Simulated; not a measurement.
We look at the energy of configuration A over configuration B. The value is E(A) − E(B).

Cell A: a stack of composition Cu4Pt24CO built on Pt (fcc, Fm-3m) (111), with 24 atoms on that crystal's sites, 30 atoms, hexagonal cell of 5.62 Å (27.3 Å²), symmetry P3m1 within 0.02 Å, 16.6 Å thick under 16 Å of vacuum, in-plane vectors held at the crystal's, which may strain the added film; planes from bottom to top: Pt4 × 5 | Cu4 | Pt4 | C | O, its two faces unlike (dipole correction applied); spin state with PBE: run without spin, k-point mesh 10×10×1.
```xyz
30
Lattice="5.6170 0.0000 0.0000 2.8085 4.8645 0.0000 0.0000 0.0000 32.7985" Properties=species:S:1:pos:R:3 pbc="T T T"
Pt     0.0006     0.0003     8.0787
Pt     2.8079     0.0003     8.0787
Pt     1.4043     2.4316     8.0787
Pt     4.2128     2.4322     8.0800
Pt     1.4043     0.8107    10.3901
Pt     4.2128     0.8107    10.3875
Pt     2.8085     3.2430    10.3875
Pt     5.6171     3.2430    10.3875
Pt     5.6179     1.6210    12.6673
Pt     2.8076     1.6210    12.6673
Pt     7.0213     4.0537    12.6626
Pt     4.2128     4.0547    12.6673
Pt     0.0019     0.0011    14.9610
Pt     2.8066     0.0011    14.9610
Pt     1.4043     2.4301    14.9610
Pt     4.2128     2.4322    14.9504
Pt     1.4043     0.8107    17.3247
Pt     4.2128     0.8119    17.2741
Pt     2.8095     3.2424    17.2741
Pt     5.6160     3.2424    17.2741
Cu     5.5567     1.6563    19.3856
Cu     2.8688     1.6563    19.3856
Cu     7.0213     4.0537    19.3465
Cu     4.2128     3.9841    19.3856
Pt     0.0005     0.0003    21.4168
Pt     2.8080     0.0003    21.4168
Pt     1.4043     2.4317    21.4168
Pt     4.2128     2.4322    21.6360
C      4.2128     2.4322    23.5006
O      4.2128     2.4322    24.6510
```

Cell B: a stack of composition Cu4Pt24CO built on Pt (fcc, Fm-3m) (111), with 24 atoms on that crystal's sites, 30 atoms, hexagonal cell of 5.62 Å (27.3 Å²), symmetry P3m1 within 0.02 Å, 16.6 Å thick under 16 Å of vacuum, in-plane vectors held at the crystal's, which may strain the added film; planes from bottom to top: Pt4 × 6 | Cu4 | C | O, its two faces unlike (dipole correction applied); spin state with PBE: run without spin, k-point mesh 10×10×1.
```yaml
crystal:
  lattice:
    - [5.61701, 0.00000, 0.00000]
    - [2.80850, 4.86447, 0.00000]
    - [0.00000, 0.00000, 32.79847]
  atoms:
    - { symbol: Pt, position: [0.00008, 0.00008, 0.24490] }
    - { symbol: Pt, position: [0.49983, 0.00008, 0.24490] }
    - { symbol: Pt, position: [0.00008, 0.49983, 0.24490] }
    - { symbol: Pt, position: [0.50000, 0.50000, 0.24503] }
    - { symbol: Pt, position: [0.16667, 0.16667, 0.31536] }
    - { symbol: Pt, position: [0.66676, 0.16648, 0.31531] }
    - { symbol: Pt, position: [0.16648, 0.66676, 0.31531] }
    - { symbol: Pt, position: [0.66676, 0.66676, 0.31531] }
    - { symbol: Pt, position: [0.83350, 0.33325, 0.38488] }
    - { symbol: Pt, position: [0.33325, 0.33325, 0.38488] }
    - { symbol: Pt, position: [0.83333, 0.83333, 0.38469] }
    - { symbol: Pt, position: [0.33325, 0.83350, 0.38488] }
    - { symbol: Pt, position: [0.99999, 0.99999, 0.45448] }
    - { symbol: Pt, position: [0.50002, 0.99999, 0.45448] }
    - { symbol: Pt, position: [0.99999, 0.50002, 0.45448] }
    - { symbol: Pt, position: [0.50000, 0.50000, 0.45435] }
    - { symbol: Pt, position: [0.16667, 0.16667, 0.52477] }
    - { symbol: Pt, position: [0.66663, 0.16673, 0.52438] }
    - { symbol: Pt, position: [0.16673, 0.66663, 0.52438] }
    - { symbol: Pt, position: [0.66663, 0.66663, 0.52438] }
    - { symbol: Pt, position: [0.83197, 0.33401, 0.59565] }
    - { symbol: Pt, position: [0.33401, 0.33401, 0.59565] }
    - { symbol: Pt, position: [0.83333, 0.83333, 0.59518] }
    - { symbol: Pt, position: [0.33401, 0.83197, 0.59565] }
    - { symbol: Cu, position: [0.99824, 0.99824, 0.65785] }
    - { symbol: Cu, position: [0.50351, 0.99824, 0.65785] }
    - { symbol: Cu, position: [0.99824, 0.50351, 0.65785] }
    - { symbol: Cu, position: [0.50000, 0.50000, 0.66042] }
    - { symbol: C, position: [0.50000, 0.50000, 0.71598] }
    - { symbol: O, position: [0.50000, 0.50000, 0.75104] }
```

Computed with an electronic-structure code (plane waves, PAW), its PAW set soft_1, cutoff 420 eV, 500 eV for r2SCAN. The structures are at rest with PBE, within the held lattices; other levels are single points on them. Neutral cells; Fermi-Dirac smearing of at most 0.10 eV in the solids, energies taken to zero width. The lattices are those relaxed with PBE or held as stated, so at other levels the solids can be strained, which adds to the spread. Larger cells are relaxed from a start prepared with the learned potential CHGNet till forces fall under 0.03 eV/Å, which some starts already meet. A dispersion term (D3(BJ), or D4 for r2SCAN) was computed beside these levels and is taken off wherever the name lacks it. Space groups of crystals are read within 0.01 Å. No zero-point or thermal terms. The structures are the rest points that the relaxations reached, not proven lowest. The runs are scalar-relativistic, without spin-orbit coupling. The d electrons get no Hubbard U. Values are for these cell sizes. Cell A has symmetry P3m1 within 0.02 Å and got no random move, so less symmetric positions, which may lie lower, weren't tried. Cell B has symmetry P3m1 within 0.02 Å and got no random move, so less symmetric positions, which may lie lower, weren't tried.

What is the computed value (PBE)?

-1.53 eV for A less B, so A lies lower.

What do the other levels give, and how wide is the spread?


```json
[
 {"Level": "r2SCAN", "value (eV)": "-1.73", "less PBE": "-0.20"}
]
```

The levels shown span 0.20 eV, from r2SCAN (-1.73) to PBE (-1.53).

The program is a code for electronic structure.
